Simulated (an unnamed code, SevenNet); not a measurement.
TiGe₂ (Fddd, No. 70, 6 atoms in the cell; start mp-567889): properties by level of theory

```tsv
level (code)	equilibrium volume per atom (Å³/atom)	formation enthalpy (eV/atom)
SevenNet-0	(withheld)	-0.470
LDA (unnamed code)	15.08	(withheld)
r²SCAN+rVV10 (unnamed code)	15.67	(withheld)
```

**Question.** Fill in the missing entries.

**Answer.** 
- SevenNet-0, equilibrium volume per atom (Å³/atom): 16.16
- LDA (unnamed code), formation enthalpy (eV/atom): -0.532
- r²SCAN+rVV10 (unnamed code), formation enthalpy (eV/atom): -0.441

Caveats: the relaxation could not lower the start's symmetry, so the cell can be a saddle point above a distorted one (SevenNet-0, LDA, r²SCAN+rVV10). The unnamed code's density-functional and Hartree–Fock values are scalar-relativistic unless marked +SOC, with PAW data made under PBE.

The crystal itself was run without spin with LDA, r²SCAN+rVV10; a magnetic state was not tried in these runs.

Computed values are for the static lattice.

A start named mp-… is a Materials Project structure, which need not be a measured phase.
